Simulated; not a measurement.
A self-consistent single point of Ge2Mo (I4mm, 3 atoms in the cell) with the unnamed code.

Method of the run: LDA (PW92), default PAW files made with PBE (plane waves; the unnamed code).

```xyz
3
Lattice="-1.6684 1.6684 4.1137 1.6684 -1.6684 4.1137 1.6684 1.6684 -4.1137" Properties=species:S:1:pos:R:3 pbc="T T T"
Ge     0.0000     0.0000     5.4938
Ge     0.0000     0.0000     2.7835
Mo     0.0000     0.0000     0.0000
```

Reference input (self-consistent single point, DFT, LDA (PW92), plane waves, default PAW files made with PBE): basis.ecutwfc = 420 eV; kpoints.mp_grid.grid = 14 14 14; hamiltonian.xc = lda; hamiltonian.pseudopotentials = {kind: paw} (the program's default PAW files); scf.occupations.method = gaussian; scf.occupations.width = 0.1 eV. This run's input differs from it in these lines:

Unnamed-code input:
```diff
@@ -14,3 +14,3 @@
   mp_grid:
-    grid: [14, 14, 14]
+    grid: [11, 11, 11]
 hamiltonian:
@@ -21,4 +21,3 @@
   occupations:
-    method: gaussian
-    width: 0.1
+    method: tetrahedron
 output:
```

The program printed (abridged):

```
SCF iter   1: F=—  HF=-13274.933784 eV  |F-HF|=—  |Δ(HF+E_count)|=         —  Δρ=7.27e-3  dr2=1.60e-2  ethr=1.77e-3  ⟨swp⟩=5.4  Hψ=13030  notcnv=0
all-band conjugate gradients solve this SCF's bands
preconditioner: auto → Kerker (q_TF=auto, 2.689 Å⁻¹)
SCF iter   2: F=—  HF=-13274.931144 eV  |F-HF|=—  |Δ(HF+E_count)|=   2.64e-3  Δρ=3.56e-3  dr2=3.19e-3  ethr=3.82e-5  ⟨swp⟩=3.0  Hψ=6944  notcnv=0  defer=89
SCF iter   3: F=—  HF=-13274.930390 eV  |F-HF|=—  |Δ(HF+E_count)|=   7.54e-4  Δρ=1.34e-3  dr2=5.37e-4  ethr=7.60e-6  ⟨swp⟩=2.0  Hψ=3729  notcnv=0  defer=89
   [... lines left out ...]
SCF iter   6: F=—  HF=-13274.930217 eV  |F-HF|=—  |Δ(HF+E_count)|=   6.20e-6  Δρ=1.95e-5  dr2=1.94e-7  ethr=1.33e-8  ⟨swp⟩=2.0  Hψ=5870  notcnv=0  defer=89
SCF iter   7: F=-13274.930218 eV  HF=-13274.930218 eV  |F-HF|=1.67e-8  |Δ(HF+E_count)|=   7.18e-7  Δρ=5.36e-6  dr2=2.38e-8  ethr=2.38e-10  ⟨swp⟩=5.1  Hψ=11118  notcnv=0
the band table was not solved further: it holds the bands as the self-consistency loop left them (on a frozen-density pass, as that pass's own solve left …
SCF 1 converged in 7 iterations: F = -13274.930218 eV  dr2 = 2.38e-8
Stability not checked (fill_not_monotonic)
Free energy (F): -13274.930218 eV
Internal energy: -13274.930212 eV  (E = F + TS)
E sigma→0 (E₀):  -13274.930218 eV
Entropy (-TS):   -0.000006 eV (-0.002 meV/atom)
Fermi energy:    16.396410 eV
--- Forces (eV/Å), atoms counted from 1 ---
  atom   1  Ge     0.00000000     0.00000000    -0.59332508
  atom   2  Ge    -0.00000000     0.00000000     0.40468251
  atom   3  Mo    -0.00000000    -0.00000000     0.18864902
--- Stress (GPa, compression-positive) ---
       -8.697408       0.000000      -0.000000
        0.000000      -8.697408      -0.000000
       -0.000000       0.000000      -8.665261
  P = ⅓ Tr σ = -8.6867 GPa (-86.867 kbar)
  The stress holds the Pulay correction. Without it, at fixed plane waves, as pw.x and ABINIT print it: P = -8.7241 GPa
```

The run converged in 7 iterations. Against the reference run the free energy is nearly the same (within 1 meV/atom), the pressure goes from -8.59 to -8.69 GPa, the zz stress (positive for compression) goes from -8.16 to -8.67 GPa and the largest force goes from 0.559 to 0.593 eV/Å. With tetrahedron occupations and partly filled bands, as here, the printed forces and stress need not agree with the energy, so these changes may come from the method and the coarser mesh; a smearing scheme is the better choice for forces and stress.

The starting cell comes from a database of computed structures (which also holds hypothetical and non-ambient phases and stackings), without a prior relaxation at this level. Its lattice was rescaled by up to half a per cent. One atom was moved a little off its site on purpose. Spin polarisation is off. With a pressure of about -9 GPa the cell is away from its equilibrium volume at this level. The unnamed code's pressure includes its estimate of the finite-basis (Pulay) stress.
